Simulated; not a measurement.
The work function (top / bottom face where they differ) in a series of structures.

Cell A: a slab of Ir (fcc, Fm-3m) cut along (111), 21 atoms, hexagonal cell of 5.48 Å (26.0 Å²), symmetry P3m1 within 0.02 Å, 10.0 Å thick under 17 Å of vacuum, in-plane vectors held at the crystal's; planes from bottom to top: Ir4 × 5 | C; added, foreign or displaced atoms, above the top plane: C bound to 3 Ir at 1.94 Å; spin state with PBE: run without spin, k-point mesh 10×10×1.
```
CELL_PARAMETERS angstrom
      5.47502     0.00000     0.00000
      2.73751     4.74151     0.00000
      0.00000     0.00000    26.52624
ATOMIC_POSITIONS crystal
  Ir 0.83333 0.33333 0.30418
  Ir 0.33371 0.33259 0.30404
  Ir 0.83259 0.83371 0.30404
  Ir 0.33371 0.83371 0.30404
  Ir 0.00004 0.99991 0.38650
  Ir 0.50000 0.00000 0.38675
  Ir 0.00004 0.50004 0.38650
  Ir 0.49991 0.50004 0.38650
  Ir 0.16762 0.16619 0.47038
  Ir 0.66619 0.16619 0.47038
  Ir 0.16667 0.66667 0.47063
  Ir 0.66619 0.66762 0.47038
  Ir 0.83333 0.33333 0.55370
  Ir 0.33319 0.33361 0.55441
  Ir 0.83361 0.83319 0.55441
  Ir 0.33319 0.83319 0.55441
  Ir 0.99298 0.01405 0.64111
  Ir 0.50000 0.00000 0.63614
  Ir 0.99298 0.49298 0.64111
  Ir 0.51405 0.49298 0.64111
  C  0.16667 0.66667 0.67996
```

Cell B: a slab of Ir (fcc, Fm-3m) cut along (111), 6 atoms, hexagonal cell of 2.74 Å (6.5 Å²), symmetry P3m1 within 0.02 Å, 10.3 Å thick under 16 Å of vacuum, in-plane vectors held at the crystal's; planes from bottom to top: Ir × 5 | C; added, foreign or displaced atoms, above the top plane: C bound to 3 Ir at 1.99 Å; spin state with PBE: run without spin, k-point mesh 19×19×1.
```xyz
6
Lattice="2.7375 0.0000 0.0000 1.3688 2.3708 0.0000 0.0000 0.0000 26.5262" Properties=species:S:1:pos:R:3 pbc="T T T"
Ir     2.7375     1.5805     8.0540
Ir     0.0000     0.0000    10.2415
Ir     1.3688     0.7903    12.4656
Ir     2.7375     1.5805    14.6701
Ir     0.0000     0.0000    17.1213
C      1.3688     0.7903    18.3255
```

Computed with an electronic-structure code (plane waves, PAW), its PAW set soft_1, cutoff 420 eV, 500 eV for r2SCAN. The structures are at rest with PBE, within the held lattices; other levels are single points on them. Neutral cells; Fermi-Dirac smearing of at most 0.10 eV in the solids, energies taken to zero width. The lattices are those relaxed with PBE, so at other levels the solids can be strained, which adds to the spread. Larger cells are relaxed from a start prepared with the learned potential CHGNet till forces fall under 0.03 eV/Å, which some starts already meet. No structure search was made; lower ones may exist. The runs are scalar-relativistic, without spin-orbit coupling. No correction for cell size. A dispersion term ran beside these levels; it doesn't touch the electrons. Vacuum level less Fermi level; the slabs are metallic.

Task: What does PBE give for the work function (top / bottom face where they differ) of each cell (eV)?

Result: 
| system | PBE |
|---|---|
| A | 5.68 / 5.51 |
| B | 6.07 / 5.51 |

With PBE the top face's value of B exceeds that of A by 0.39 eV.

Task: And at the other levels?

Result: 
| cell | r2SCAN |
|---|---|
| A | 5.77 / 5.56 |
| B | 6.23 / 5.56 |

With r2SCAN the top face's value of B exceeds that of A by 0.46 eV.

The program is a quantum-chemistry and plane-wave code.
